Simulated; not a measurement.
C, response to strain and stress

The parent structure is C in the graphite type structure (space group P6_3/mmc, No. 194).

```yaml
crystal:
  lattice:
    - [2.46500, 0.00000, 0.00000]
    - [-1.23250, 2.13475, 0.00000]
    - [0.00000, 0.00000, 6.73046]
  atoms:
    - { symbol: C, position: [0.00000, 0.00000, 0.25000] }
    - { symbol: C, position: [0.00000, 0.00000, 0.75000] }
    - { symbol: C, position: [0.33333, 0.66667, 0.25000] }
    - { symbol: C, position: [0.66667, 0.33333, 0.75000] }
```

Cartesian axes are those of the cell as printed.

Atoms relax in every strained cell; under biaxial strain the out-of-plane vector relaxes, under stress the whole cell.

The values are results of PBE-D3(BJ), PAW, 420 eV (spin-orbit coupling left out), not measurements.

Candidates:
(a) uniaxial strain ε_zz = +0.28 %
(b) isotropic strain −2.67 %
(c) strain tensor (xx, yy, zz, yz, xz, xy) = (+0.95, −0.08, −0.92, +0.24, +1.35, −0.01) %
(d) isotropic strain +1.62 %
(e) biaxial strain +0.38 %, plane normal [001]

Base values:

```
Quantity   Result
--------  -------
Pressure  0.0 GPa
```

Question: Order them by pressure, lowest first.

Answer: (d) isotropic strain +1.62 % (-12.8 GPa), (c) strain tensor (xx, yy, zz, yz, xz, xy) = (+0.95, −0.08, −0.92, +0.24, +1.35, −0.01) % (-3.7 GPa), (e) biaxial strain +0.38 %, plane normal [001] (-3.2 GPa), (a) uniaxial strain ε_zz = +0.28 % (0.0 GPa), (b) isotropic strain −2.67 % (28.0 GPa)

No symmetry-breaking start was tried, so stability is untested.
